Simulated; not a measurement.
**BP, thickness series**

Start from BP in the zinc blende structure (space group F-43m, No. 216).

```
BP
1.0
    0.00000     2.26820     2.26820
    2.26820     0.00000     2.26820
    2.26820     2.26820     0.00000
P B
1 1
Direct
  0.75000   0.75000   0.75000
  0.00000   0.00000   0.00000
```

Cartesian axes are those of the cell as printed.

Free-standing slabs (2 atom(s) a layer) normal to [110] with 15 Å of vacuum; in-plane cell held at bulk.

Calculations: plane-wave PAW DFT at the r2SCAN level (unnamed code 500 eV), scalar-relativistic without spin-orbit coupling, earlier PAW set.

Notes on the quantities. excess energy per area of both faces: slab less bulk energy over the cell's area: twice a surface energy; uncertain by up to 0.07 J/m²; layer's space group: with vacuum.

| variant | excess energy per area of both faces | band gap | thickness between the outermost nuclei | layer's space group | shortest interatomic distance |
|---|---|---|---|---|---|
| base | – | 1.41 eV | – | – | 1.964 Å |
| 1 layer | – | zero | – | Pmm2 (No. 25) | 1.755 Å |
| 2 layers | 2.95 J/m² | 1.64 eV | 1.77 Å | Pmn2_1 (No. 31) | 1.850 Å |
| 3 layers | 4.3 J/m² | zero | 3.54 Å | Pmm2 (No. 25) | 1.918 Å |
| 4 layers | 4.16 J/m² | 0.87 eV | 5.09 Å | Pmn2_1 (No. 31) | 1.889 Å |
| 5 layers | … | … | 6.70 Å | Pmm2 (No. 25) | … |
| 6 layers | 4.19 J/m² | 0.73 eV | 8.29 Å | Pmn2_1 (No. 31) | 1.891 Å |
| 7 layers | 4.20 J/m² | 0.48 eV | 9.90 Å | Pmm2 (No. 25) | 1.892 Å |

Task: Some entries are withheld; estimate them.

Result: 
- 5 layers, excess energy per area of both faces: 4.22 J/m²
- 5 layers, band gap: 0.78 eV
- 5 layers, shortest interatomic distance: 1.895 Å

Slab and bulk use different k-meshes, which limits the precision of the excess energy. No phonon test of stability was made. All final runs are without spin polarisation. The zero or small gap of BP can change with the level of theory.
